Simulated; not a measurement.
The parent structure is PbTiO$_{3}$ in the cubic perovskite structure (space group Pm-3m, No. 221; a = 3.9195 Å). Axes: x, y, z lie along the cube axes.

Calculations: DFT with PBEsol, PAW potentials and a 420 eV plane-wave cutoff, scalar-relativistic without spin-orbit coupling, earlier PAW set.

Before the change:

| Item | Value |
|---|---|
| Shortest interatomic distance | 196.0 pm |
| Valley order | Γ 1.58 eV; a point along ⟨100⟩, about 0.1 Å⁻¹ from Γ 1.58 eV; X along ⟨100⟩ 1.58 eV; a point along ⟨111⟩, about 0.7 Å⁻¹ from Γ 2.61 eV |
| Hole mass | 0.22 mₑ along k, 0.74 mₑ across (at X) |

It is then changed as follows: tensor shear ε_yz = +0.60 % (engineering shear γ = 0.0120); the atoms relax in the strained cell.

Problem. What happens to the stress?

Solution. The stress (xx, yy, zz, yz, xz, xy; compression positive) comes out as (0.01, 0.02, 0.02, -1.22, 0.00, 0.00) GPa.

Problem. Predict the new energy relative to the base.

Solution. The energy goes up by 0.6 meV/atom.

Problem. What happens to the shortest interatomic distance?

Solution. The shortest interatomic distance remains 196.0 pm.

Problem. What happens to the valley order?

Solution. The valley order (the lowest conduction-band minima on the path, energy above the VBM, named in the base's zone) becomes Γ 1.57 eV; X along [100] 1.57 eV (base: Γ 1.58 eV; a point along ⟨100⟩, about 0.1 Å⁻¹ from Γ 1.58 eV; X along ⟨100⟩ 1.58 eV; a point along ⟨111⟩, about 0.7 Å⁻¹ from Γ 2.61 eV).

Problem. Predict the new hole mass.

Solution. The hole mass becomes 0.22 mₑ along k, 0.75 mₑ across (at X) (base: 0.22 mₑ along k, 0.74 mₑ across (at X)).

Spin-orbit coupling, missing from the scalar runs, can matter with Pb. The levels and masses belong to the bands next to the band gap. Effective masses come from finite differences of ±0.01 Å⁻¹. Along k means along the line from Γ to the band edge. Stability against distortions was not tested. All final runs are without spin polarisation. Many cubic perovskites are stable only at high temperature; tilts and polar distortions were not tested. This is not the structure that PbTiO3 has at room temperature and ambient pressure.
